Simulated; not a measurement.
Starting geometry of a relaxation of a model of amorphous Ta20Si7N23Cu, as a machine-learned potential (CHGNet) left it. It is a model cell: composition and starting density were chosen by hand, and all elements were melted together.

```yaml
crystal:
  lattice:
    - [8.57462, 0.00000, 0.00000]
    - [0.00000, 8.57462, 0.00000]
    - [0.00000, 0.00000, 8.57462]
  atoms:
    - { symbol: Ta, position: [0.67638, 0.18008, 0.58085] }
    - { symbol: Ta, position: [0.22988, 0.35009, 0.46204] }
    - { symbol: Ta, position: [0.10150, 0.20995, 0.08298] }
    - { symbol: Ta, position: [0.77939, 0.27266, 0.26263] }
    - { symbol: Ta, position: [0.03683, 0.04088, 0.37423] }
    - { symbol: Ta, position: [0.25676, 0.69239, 0.44907] }
    - { symbol: Ta, position: [0.67235, 0.83109, 0.64180] }
    - { symbol: Ta, position: [0.59157, 0.72227, 0.01153] }
    - { symbol: Ta, position: [0.01505, 0.84814, 0.64795] }
    - { symbol: Ta, position: [0.72727, 0.47447, 0.74906] }
    - { symbol: Ta, position: [0.43493, 0.44303, 0.12088] }
    - { symbol: Ta, position: [0.84352, 0.60998, 0.41412] }
    - { symbol: Ta, position: [0.43001, 0.07125, 0.33035] }
    - { symbol: Ta, position: [0.41233, 0.34235, 0.76009] }
    - { symbol: Ta, position: [0.14633, 0.51293, 0.89234] }
    - { symbol: Ta, position: [0.73667, 0.91271, 0.25274] }
    - { symbol: Ta, position: [0.99361, 0.21407, 0.70809] }
    - { symbol: Ta, position: [0.45386, 0.08762, 0.98909] }
    - { symbol: Ta, position: [0.77911, 0.07663, 0.93179] }
    - { symbol: Ta, position: [0.34131, 0.79501, 0.79464] }
    - { symbol: Si, position: [0.88778, 0.37355, 0.97046] }
    - { symbol: Si, position: [0.28621, 0.79577, 0.15820] }
    - { symbol: Si, position: [0.25004, 0.07174, 0.62042] }
    - { symbol: Si, position: [0.15981, 0.01062, 0.87583] }
    - { symbol: Si, position: [0.02615, 0.46741, 0.21266] }
    - { symbol: Si, position: [0.49892, 0.51979, 0.53786] }
    - { symbol: Si, position: [0.88595, 0.65980, 0.07750] }
    - { symbol: N, position: [0.47848, 0.90021, 0.16414] }
    - { symbol: N, position: [0.24672, 0.93380, 0.46242] }
    - { symbol: N, position: [0.41749, 0.19762, 0.55012] }
    - { symbol: N, position: [0.68722, 0.42621, 0.48634] }
    - { symbol: N, position: [0.30003, 0.31575, 0.98017] }
    - { symbol: N, position: [0.89300, 0.07438, 0.16608] }
    - { symbol: N, position: [0.61240, 0.98033, 0.45614] }
    - { symbol: N, position: [0.83882, 0.66600, 0.66458] }
    - { symbol: N, position: [0.39902, 0.51167, 0.35246] }
    - { symbol: N, position: [0.60702, 0.21214, 0.82286] }
    - { symbol: N, position: [0.22047, 0.19150, 0.28829] }
    - { symbol: N, position: [0.89306, 0.84800, 0.43376] }
    - { symbol: N, position: [0.56818, 0.90338, 0.85427] }
    - { symbol: N, position: [0.56133, 0.50070, 0.91707] }
    - { symbol: N, position: [0.32513, 0.65890, 0.01263] }
    - { symbol: N, position: [0.16410, 0.67447, 0.70084] }
    - { symbol: N, position: [0.46506, 0.71890, 0.58420] }
    - { symbol: N, position: [0.71265, 0.66933, 0.21751] }
    - { symbol: N, position: [0.17055, 0.37579, 0.69645] }
    - { symbol: N, position: [0.89692, 0.20703, 0.46771] }
    - { symbol: N, position: [0.54268, 0.23747, 0.18254] }
    - { symbol: N, position: [0.07129, 0.53755, 0.41333] }
    - { symbol: N, position: [0.83420, 0.01170, 0.70956] }
    - { symbol: Cu, position: [0.03382, 0.88869, 0.08812] }
```

Computed with PBE, scalar-relativistic without spin-orbit coupling (plane waves to 420 eV, PAW). Sampling: one k-point at (1/4, 1/4, 1/4); Fermi-Dirac width 0.1 eV; no spin polarisation. The cell may change its volume, not its shape.

Neighbours within Ta-Ta 3.12 Å, Ta-Si 2.78 Å, Ta-N 2.52 Å, Ta-Cu 3.01 Å, Si-Si 2.60 Å, Si-N 2.16 Å, Si-Cu 2.67 Å, N-N 1.70 Å, N-Cu 2.44 Å, Cu-Cu 2.90 Å count as bonded. Two cations that share two anions don't count as bonded, nor two that share one unless they lie closer than Ta-Ta 3.04 Å, Ta-Si 2.71 Å, Ta-Cu 2.93 Å, Si-Si 2.38 Å, Si-Cu 2.60 Å, Cu-Cu 2.82 Å.

Task: What does the relaxation do?

Result: The energy falls by 73 meV/atom in 19 steps, and the largest force component goes from 1.58 to 0.023 eV/Å. Self-consistency was reached. The volume changes by +2.3 %, to 644.9 Å³ (the energy change holds a step of up to some meV/atom where a fresh plane-wave basis is taken at the new cell). Stress components of up to 2.8 GPa stay. Mean coordination at one set of cut-offs (metal atoms count anions alone where O, N, F or Cl are present): Ta 4.55 to 4.45, Si 4.86 to 4.86, N 4.39 to 4.30, Cu 1.00 to 1.00.

Task: How do the atoms move (Å, apart from the cell's own change and a common shift)?

Result: 
| atom | dx | dy | dz |
|---|---|---|---|
| Ta10 | 0.05 | 0.51 | 0.47 |
| Ta13 | 0.36 | 0.32 | 0.03 |
| N29 | -0.29 | -0.18 | 0.24 |
| Si21 | 0.02 | -0.28 | -0.31 |
| N39 | 0.30 | -0.02 | -0.20 |
| N35 | -0.21 | 0.15 | -0.25 |
| Si23 | 0.27 | -0.19 | 0.08 |
| N28 | -0.25 | 0.17 | 0.13 |
| Ta7 | -0.21 | 0.15 | 0.18 |
| Ta8 | -0.16 | 0.12 | 0.23 |
| N31 | 0.06 | 0.07 | -0.27 |
| Ta17 | 0.16 | -0.17 | -0.12 |
| Si27 | -0.06 | 0.07 | -0.24 |
| N41 | -0.03 | 0.02 | 0.25 |
| N49 | 0.08 | -0.14 | -0.19 |
| Ta14 | 0.16 | 0.17 | 0.07 |
| N48 | 0.12 | 0.14 | -0.14 |
| Si22 | -0.16 | 0.08 | 0.13 |
| N37 | -0.16 | -0.15 | 0.02 |
| Si26 | 0.14 | -0.09 | -0.14 |
| N46 | 0.15 | -0.15 | 0.04 |
| Ta19 | -0.14 | -0.15 | 0.02 |
| N40 | -0.14 | 0.03 | 0.13 |
| N34 | 0.13 | 0.04 | 0.12 |
| N38 | 0.14 | -0.12 | 0.02 |
| Ta20 | 0.01 | -0.17 | -0.07 |
| N43 | -0.15 | -0.09 | -0.05 |
| Ta11 | -0.17 | 0.02 | -0.02 |
| Ta1 | 0.07 | 0.15 | 0.06 |
| Ta16 | 0.07 | 0.00 | 0.16 |
| N44 | -0.01 | -0.08 | -0.15 |
| Ta2 | 0.12 | -0.03 | 0.11 |
| Si25 | -0.06 | -0.04 | -0.15 |
| N42 | -0.05 | 0.15 | 0.02 |
| Ta5 | 0.06 | 0.12 | 0.02 |
| Ta12 | 0.09 | -0.04 | -0.09 |
| N32 | -0.02 | -0.12 | -0.02 |
| Ta9 | -0.11 | -0.04 | -0.05 |
| Ta15 | 0.08 | -0.04 | -0.07 |
| Si24 | 0.05 | -0.10 | -0.04 |
| Cu51 | -0.06 | 0.01 | -0.10 |
| N36 | -0.05 | -0.10 | 0.00 |
| Ta18 | -0.10 | 0.04 | -0.03 |
| N30 | 0.01 | -0.07 | 0.07 |
| N45 | 0.08 | 0.07 | -0.01 |
| Ta6 | -0.04 | -0.07 | 0.05 |
| N33 | -0.07 | -0.01 | 0.01 |
| Ta4 | -0.02 | 0.06 | 0.00 |
| Ta3 | -0.01 | -0.05 | 0.01 |
| N50 | -0.03 | -0.01 | 0.03 |
| N47 | -0.02 | 0.00 | 0.02 |
